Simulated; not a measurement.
Start from LaF3 in an idealised high-symmetry hexagonal cell (space group P6_3/mmc, No. 194; a = 4.129 Å, c = 7.287 Å), not the trigonal tysonite structure (P-3c1) of the real crystal.

The change: a hydrostatic pressure of 0.7 GPa.

Levels (PAW): PBEsol (420 eV, no spin-orbit coupling); PBEsol+SOC (420 eV, spin-orbit coupling included).

The geometry is relaxed with PBEsol.

| Property | Value |
|---|---|
| PBEsol valence-band top at Γ | 0.00, -0.47, -0.47 eV |
| PBEsol band gap | 6.05 eV |
| PBEsol smallest direct gap | 6.14 eV |

Problem. How does going to PBEsol+SOC change the valence-band top at Γ, band gap and smallest direct gap?

Solution. The valence-band top at Γ (three highest Kramers pairs, from the VBM) changes from 0.00, -0.47, -0.47 eV to 0.00, -0.43, -0.55 eV; the band gap falls by 0.09 eV, from 6.05 eV to 5.96 eV; the smallest direct gap shrinks by 0.10 eV to 6.04 eV.

Single points use the geometry relaxed with PBEsol. Differences between runs with and without spin-orbit coupling are approximate. Load acts through the strain it causes; cell and atoms are relaxed under it. Stability against distortions was not tested.
